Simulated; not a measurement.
The parent structure is PtS2 in the CdI2 type structure (space group P-3m1, No. 164; a = 3.5595 Å, c = 4.3823 Å; relaxed with 0.1 eV smearing). At this level the layers are pulled together, with c far shorter than in real PtS2, a layered semiconductor, so the response is that of this collapsed structure.

Computed with PBEsol-D3(BJ) (plane waves to 420 eV, PAW, scalar-relativistic without spin-orbit coupling).

For the base:

```
Item        Value
--------  -------
Pressure  0.0 GPa
```

Perturbation: the cell is scaled by 0.9834 in all directions, atoms relaxed at fixed cell.

Question: How does this affect the largest internal atomic displacement, pressure and energy relative to the base?

Answer: The largest internal atomic displacement comes out as 0.040 Å; the pressure (mean of the normal stresses, compression positive) goes from zero to 6.0 GPa; the energy rises by 14 meV/atom.

The cells carry an imposed strain or load. Stability against distortions was not tested. The final runs are not spin-polarised.

The program is an electronic-structure code.
